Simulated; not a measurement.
Start from LaB$_{6}$ (space group Pm-3m, No. 221; a = 4.130 Å).

One thing is altered: full substitution B → Hg; the structure is relaxed again.

Levels (PAW): PBEsol (420 eV, scalar-relativistic without spin-orbit coupling); PBEsol+SOC (420 eV, with spin-orbit coupling).

The geometry is relaxed with PBEsol.

- PBEsol pressure = 0.0 GPa

### Question
What does PBEsol+SOC give at this geometry for the pressure?

### Answer
The pressure goes from zero to -0.7 GPa.

Single points use the geometry relaxed with PBEsol. The spin-orbit shifts are approximate. Stability against distortions was not tested. As relaxed here, LaHg6 is a hypothetical phase, not in the database extracts checked. The runs without spin-orbit coupling are not spin-polarised. An odd electron count without spin: LaHg6 and LaB6.
